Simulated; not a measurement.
## GaSb: response to strain

Start from GaSb in the zinc blende structure (space group F-43m, No. 216).

```xyz
2
Lattice="0.0000 3.0662 3.0662 3.0662 0.0000 3.0662 3.0662 3.0662 0.0000" Properties=species:S:1:pos:R:3 pbc="T T T"
Ga     0.0000     0.0000     0.0000
Sb     1.5331     1.5331     1.5331
```

Cartesian axes are those of the cell as printed.

Strains are applied to the cell and any free atomic positions relax.

Method: Kohn–Sham DFT with the r2SCAN functional, run with PAW and 500 eV plane waves, no spin-orbit coupling.

Notes on the quantities. pressure: mean of the normal stresses, compression positive.

| case | band gap | volume per atom | pressure |
|---|---|---|---|
| base | 0.41 eV | 28.83 Å³ | 0.01 GPa |
| uniaxial strain ε_zz = +0.50 % | [?] | 28.97 Å³ | [?] |
| uniaxial strain ε_zz = +1.00 % | 0.32 eV | 29.11 Å³ | -0.51 GPa |
| uniaxial strain ε_zz = +1.50 % | 0.27 eV | 29.26 Å³ | -0.76 GPa |
| uniaxial strain ε_zz = +2.00 % | 0.22 eV | 29.40 Å³ | -1.00 GPa |
| uniaxial strain ε_zz = +2.50 % | 0.17 eV | 29.55 Å³ | -1.23 GPa |
| uniaxial strain ε_zz = +3.00 % | 0.12 eV | 29.69 Å³ | -1.46 GPa |

**Question.** Complete the table.

**Answer.** 
- uniaxial strain ε_zz = +0.50 %, band gap: 0.36 eV
- uniaxial strain ε_zz = +0.50 %, pressure: -0.25 GPa

Spin-orbit coupling, missing from the scalar runs, can matter with Sb. No phonon test of stability was made. A zero or small gap of GaSb under uniaxial strain ε_zz = +1.50 %, GaSb under uniaxial strain ε_zz = +2.00 %, GaSb under uniaxial strain ε_zz = +2.50 % and GaSb under uniaxial strain ε_zz = +3.00 % can be the functional's error rather than a property of the material.
